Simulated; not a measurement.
The reference is BeTe in the zinc blende structure (space group F-43m, No. 216; a = 5.605 Å).

It is then changed as follows: an isotropic linear strain of +2.63 %; the atoms relax in the strained cell.

Levels (PAW, earlier PAW set): PBEsol (420 eV, no spin-orbit coupling); PBEsol+SOC (420 eV, noncollinear with spin-orbit coupling).

The geometry is relaxed with PBEsol.

| Item | Value |
|---|---|
| PBEsol lowest conduction level above the VBM at special points | X 2.02 eV; K 2.72 eV; U 2.72 eV; L 2.87 eV |
| PBEsol electron mass | 1.6 mₑ along k, 0.26 mₑ across (at X) |
| PBEsol smallest direct gap | 3.28 eV |

Question: How does going to PBEsol+SOC change the lowest conduction level above the VBM at special points, electron mass and smallest direct gap?

Answer: The lowest conduction level above the VBM at special points becomes X 1.72 eV; K 2.42 eV; U 2.42 eV; L 2.58 eV (PBEsol: X 2.02 eV; K 2.72 eV; U 2.72 eV; L 2.87 eV); the electron mass becomes 1.7 mₑ along k, 0.26 mₑ across (at X) (PBEsol: 1.6 mₑ along k, 0.26 mₑ across (at X)); the smallest direct gap decreases by 0.28 eV (3.28 eV → 3.00 eV). The threefold valence maximum splits by Δso ≈ 0.94 eV.

Single points use the geometry relaxed with PBEsol. The spin-orbit shifts are approximate. With Te present, leaving out spin-orbit coupling can change the band edges. Masses are band curvatures over ±0.01 Å⁻¹ around the edge. Along k means along the line from Γ to the band edge. No phonon test of stability was made.
